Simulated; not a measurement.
The reference is PbSe in the rock salt structure (space group Fm-3m, No. 225; a = 6.218 Å). Axes: x, y, z lie along the cube axes.

(Cell as relaxed with PBE.)

Levels (PAW, earlier PAW set): PBE (420 eV, no SOC); r2SCAN (500 eV, no SOC).

Each level relaxes its own structure.

| base | PBE | r2SCAN |
|---|---|---|
| volume per atom | 30.05 Å³ | 29.47 Å³ |
| lattice parameter a | 6.218 Å | 6.178 Å |
| band gap | 0.44 eV | 0.67 eV |

Now apply this change: biaxial strain +1.26 %, plane normal [001], relaxed out of plane (Cartesian); in-plane vectors clamped, the third vector and the atoms free.

```csv
quantity,PBE,r2SCAN
"pressure (mean of the normal stresses, compression positive)",-0.97 GPa,[?]
band gap,0.50 eV,[?]
energy relative to the base (free energy F),+3.6 meV/atom,[?]
```

Task: Predict the r2SCAN column.

Result: 
- pressure (mean of the normal stresses, compression positive), r2SCAN: -1.07 GPa
- band gap, r2SCAN: 0.74 eV
- energy relative to the base (free energy F), r2SCAN: +3.9 meV/atom

PBE's pressure lies 0.10 GPa above r2SCAN's; PBE's band gap lies 0.24 eV below r2SCAN's; PBE's energy relative to the base lies 0.3 meV/atom below r2SCAN's. Neither level is exact; r2SCAN is the comparison here, not a measurement.

With Pb present, leaving out spin-orbit coupling can change the band edges. Whether these cells are dynamically stable was not tested.
